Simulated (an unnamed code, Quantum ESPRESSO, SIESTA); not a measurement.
## a (001) slab of NaCl (cut from a parent of space group no. 225; 8 atoms in the cell) computed with different codes at matched settings

Self-consistent single point, at a second geometry (atoms moved at random). First geometry:

```
NaCl
1.0
    3.86645     0.00000     0.00000
   -3.86645     3.86645     0.00000
    0.00000     0.00000    20.38220
Cl Na
4 4
Cartesian
 -1.93322   1.93322   8.79410
  0.00000   0.00000   6.00001
 -1.93322   1.93322  14.38219
  0.00000   0.00000  11.58820
  0.00000   0.00000   8.79410
 -1.93322   1.93322   6.00001
  0.00000   0.00000  14.38219
 -1.93322   1.93322  11.58820
```

Second geometry:
```yaml
crystal:
  lattice:
    - [3.86645, 0.00000, 0.00000]
    - [-3.86645, 3.86645, 0.00000]
    - [0.00000, 0.00000, 20.38220]
  atoms:
    - { symbol: Cl, position: [0.99203, 0.49584, 0.43406] }
    - { symbol: Cl, position: [0.01929, 0.01091, 0.29162] }
    - { symbol: Cl, position: [0.00136, 0.49683, 0.70722] }
    - { symbol: Cl, position: [0.98241, 0.99188, 0.56949] }
    - { symbol: Na, position: [0.00731, 0.00849, 0.43062] }
    - { symbol: Na, position: [0.99747, 0.50021, 0.29519] }
    - { symbol: Na, position: [0.00110, 0.00376, 0.70577] }
    - { symbol: Na, position: [0.99902, 0.49207, 0.56604] }
```

Shared settings, as the unnamed code writes them: kpoints.mp_grid.grid = 6 6 1; scf.occupations.method = fermi_dirac; scf.occupations.width = 0.1 eV. Potentials and cutoffs stand in the table.

```tsv
code	model	ΔF from the first geometry (meV/atom)	largest force (eV/Å)	gap on the mesh (eV)	cutoff
SIESTA	GGA PBE, numerical atomic orbitals DZP, PseudoDojo PBE standard norm-conserving potentials (rewritten from UPF to PSML)	1.8	–	5.113	grid 300 Ry
Quantum ESPRESSO	PBE, GBRV 1.5 ultrasoft (PBE) pseudopotentials	1.4	0.318	4.916	40 Ry
unnamed code	PBE, PAW files	1.4	0.313	4.917	420 eV
```

Size of the force on each atom (eV/Å): Sizes of forces hide their directions.

```tsv
code	Cl1	Cl2	Cl3	Cl4	Na5	Na6	Na7	Na8
Quantum ESPRESSO	0.303	0.194	0.194	0.192	0.126	0.133	0.090	0.318
unnamed code	0.299	0.188	0.189	0.189	0.124	0.131	0.090	0.313
```

A dash marks a value that a program does not give, or that is left out as unsure.

Gaps are read on the mesh.

On the unnamed code's run: spin polarisation is off, though cut faces can carry moments; a gap of a slab can lie between surface states. The two faces of this cut differ, and no dipole correction was used.

The spread over the programs that give each value: ΔF from the first geometry within 0.4 meV/atom; largest force within 0.005 eV/Å; gap on the mesh within 0.197 eV.

SIESTA uses small atom-centred bases, whose incompleteness enters pressures, forces and empty levels differently from a plane-wave cutoff. In the gap, SIESTA (by 0.196) lies more than 0.12 eV from the median of the plane-wave programs.

The starting cell comes from a database of computed structures (which also holds hypothetical and non-ambient phases and stackings), without a prior relaxation at this level. The slab is cut from that crystal, and its faces are unrelaxed. Its lattice was rescaled in the plane by a random factor within 2.5 % of one. For this run, on top of that: atoms moved at random.

Left out of this page: CP2K (unsound by tests on forces, stress, charge or solver warnings).

Keys are those of the unnamed code.
